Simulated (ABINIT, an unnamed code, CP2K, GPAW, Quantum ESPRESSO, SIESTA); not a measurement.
# NaAsF₆ (Fm-3m, 8 atoms in the cell) computed with different codes at matched settings

Self-consistent single point.

```yaml
crystal:
  lattice:
    - [0.00000, 3.96592, 3.96592]
    - [3.96592, 0.00000, 3.96592]
    - [3.96592, 3.96592, 0.00000]
  atoms:
    - { symbol: Na, position: [0.50000, 0.50000, 0.50000] }
    - { symbol: As, position: [0.00000, 0.00000, 0.00000] }
    - { symbol: F, position: [0.78163, 0.78163, 0.21837] }
    - { symbol: F, position: [0.21837, 0.21837, 0.78163] }
    - { symbol: F, position: [0.21837, 0.78163, 0.78163] }
    - { symbol: F, position: [0.78163, 0.21837, 0.21837] }
    - { symbol: F, position: [0.78163, 0.21837, 0.78163] }
    - { symbol: F, position: [0.21837, 0.78163, 0.21837] }
```

Shared settings, as the unnamed code writes them: kpoints.mp_grid.grid = 4 4 4; scf.occupations.method = fixed. Potentials and cutoffs stand in the table.

```tsv
code	model	pressure (GPa)	largest force (eV/Å)	gap on the mesh (eV)	cutoff
CP2K	LDA (Pade form), GPW, DZVP-MOLOPT-PBE-GTH basis, GTH-PBE potentials (POTENTIAL_UZH)	4.69	1.069	5.254	grid 1000 Ry
SIESTA	LDA PW92, numerical atomic orbitals TZP, PseudoDojo LDA standard norm-conserving potentials (rewritten from UPF to PSML)	3.37	1.217	5.003	grid 300 Ry
GPAW	LDA (Perdew-Wang 92), GPAW PAW datasets LDA (gpaw-data 1.0.1)	–	0.455	5.456	900 eV
Quantum ESPRESSO	LDA (PZ), GBRV 1.5 ultrasoft (LDA) pseudopotentials	2.57	0.795	5.408	40 Ry
unnamed code	LDA (PW92), default PAW files made with PBE	-1.34	0.056	5.492	default
ABINIT	LDA (PW92), norm-conserving pseudopotentials (PseudoDojo nc-sr-04 LDA standard)	-0.68	0.018	5.433	88 Ry
```

A dash marks a value that a program does not give, or that is left out as unsure.

Gaps are read on the mesh.

The spread over the programs that give each value: pressure within 6.03 GPa; largest force within 1.199 eV/Å; gap on the mesh within 0.489 eV.

CP2K and SIESTA use small atom-centred bases, whose incompleteness enters pressures, forces and empty levels differently from a plane-wave cutoff. The unnamed code's pressure is given at a fixed set of plane waves, as the other plane-wave codes print theirs; with its correction for the finite basis it is -0.49 GPa (the shift of 0.84 GPa shows how far the cutoff is from converged). The pressure of GPAW is left out: its cutoff lies under the one at which its stress was checked. The same LDA comes in different parametrisations, which differ slightly. The potentials differ more: those of CP2K and Quantum ESPRESSO keep arsenic's 3d shell in the core (56 valence electrons in the cell), while SIESTA's treat it as valence (66), so the differences in pressure and force aren't those of the programs alone. In the pressure, CP2K (by 5.37), SIESTA (by 4.05) and Quantum ESPRESSO (by 3.25) lie more than 1 GPa from the median of the plane-wave programs. In the gap, CP2K (by 0.190) and SIESTA (by 0.442) lie more than 0.12 eV from the median of the plane-wave programs.

The starting cell comes from a database of computed structures (which also holds hypothetical and non-ambient phases and stackings), without a prior relaxation at this level. Its lattice was rescaled by a random factor within 2.5 % of one.

Left out of this page: FLEUR (with a known weakness of the program).

Keys are those of the unnamed code.
